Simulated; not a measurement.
Ta_Si in beta Si3N4 (start: the Si(1) site; 84-site cell, 2×2×2 shifted sampling). Level of theory: PBE, PAW (plane waves to 420 eV). Total energies of the localised charge states, counted from that of charge +1, and their image corrections (point charge with alignment); the host's valence-band maximum lies at 8.028 eV on the cells' energy zero and its gap is 4.25 eV.

| charge | moment (μB) | E − E(first) (eV) | correction (eV) |
|---|---|---|---|
| +1 | not spin-polarised | 0.000 | 0.466 |
| 0 | 1.0 | 10.845 | 0.000 |
| −1 | not spin-polarised | 22.258 | -0.055 |

Question: Derive the transition levels above the valence-band maximum and say which of them are thermodynamic.

Answer: A level is the Fermi energy at which two charges have equal formation energy: ε(q/q′) = [E(q′) + corr(q′) − E(q) − corr(q)] / (q − q′) − E_VBM.
ε(+1/0) = [(10.845 + 0.000) − (0.000 + 0.466)] / 1 − 8.028 = 2.35 eV
ε(0/−1) = [(22.258 + -0.055) − (10.845 + 0.000)] / 1 − 8.028 = 3.33 eV
Thermodynamic levels at least 0.1 eV inside the gap: (+1/0) at 2.35 eV; (0/−1) at 3.33 eV. They hold to tenths of an eV in this cell. Charge −1 was run only without spin polarisation; a triplet wasn't tried, and if it lies lower, (0/−1) moves down. Charges with a result: +1, 0, −1. Others weren't obtained, and one of them could lie lower, also by skipping a charge. Flagged in the runs: a host whose relaxation on this sampling wasn't shown to rest.
